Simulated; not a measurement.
# By hand: formation energy of Mo2SiC (P6₃/mmc) from the elements

This concerns the formation energy of Mo2SiC (P6₃/mmc) from the elements. Reaction: C (graphite) + Si (diamond) + 2 Mo (bcc) → Mo2SiC (P6₃/mmc). The sign is products less reactants. The value is per atom of the solid.

Mo2SiC (P6₃/mmc), 8 atoms in the cell; this is a structure built by hand that this text hasn't matched to a measured one; spin state with PBE: run without spin. Conventional cell: a = 3.067 Å, b = 3.067 Å, c = 12.322 Å, α = 90.00°, β = 90.00°, γ = 120.00°.

The program with PAW potentials; structures come from PBE+D3(BJ) relaxations, nuclei static, no net charge. The program runs with its default PAW set. Other levels take these structures. The lattices are those relaxed with PBE+D3(BJ), so at other levels the solids can be strained. A dispersion term (D3(BJ), or D4 for r2SCAN) was computed beside these levels and is taken off wherever the name lacks it.

Total energies of the cells in eV, at zero smearing width. They compare only within one column; the weights balance every element.

| cell | atoms | weight | PBE |
|---|---|---|---|
| Mo2SiC (P6₃/mmc) | 8 | +2 | -21598.55700 |
| C (graphite) | 4 | −1 | -1003.71719 |
| Si (diamond) | 2 | −2 | -1271.61126 |
| Mo (bcc) | 1 | −8 | -4956.01128 |

PBE: 2 × (-21598.55700) − (-1003.71719) − 2 × (-1271.61126) − 8 × (-4956.01128) = -2.084 eV; dividing by 16 atoms gives -0.13 eV/atom.

What follows from the PBE value: A formula unit of Mo2SiC has 4 atoms, so it forms with -0.1303 × 4 = -0.521 eV, or -50.3 kJ/mol at 96.485 kJ/mol per eV.
